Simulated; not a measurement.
Band offsets of MgO less GaN at a (11-20) junction, both in the wurtzite type (MgO held in this type, which need not be the stable form) on the lattice of GaN, plain interfaces, from a 7/7 superlattice relaxed at PBE. Every level ran on that geometry; hybrids on coarser meshes.

Levels used, each named beside its values: PBE (plane waves to 420 eV, PAW); HSE06 (plane waves to 420 eV, PAW). Geometries and values that name no level are of the first. No spin–orbit coupling; PBE gaps are too small against experiment. Its k-point mesh 4×5×1, Fermi–Dirac width 0.01 eV. HSE06 ran on meshes of its own (4×4×6, 3×3×1); its edges and gaps are taken over the mesh and over extra points off it, mostly where PBE has its edges.

```tsv
level	valence offset (eV)	conduction offset (eV)	alignment
PBE	-2.05	–	–
HSE06 edges, PBE line-up	[?]	[?]	[?]
HSE06	[?]	[?]	–
```

Task: Fill in the missing entries.

Result: 
- HSE06 edges, PBE line-up, valence offset (eV): -2.46
- HSE06 edges, PBE line-up, conduction offset (eV): -0.27
- HSE06 edges, PBE line-up, alignment: type II
- HSE06, valence offset (eV): -2.46
- HSE06, conduction offset (eV): -0.27

Against the last row, PBE's valence offset differs by +0.41 eV (PBE less that row).
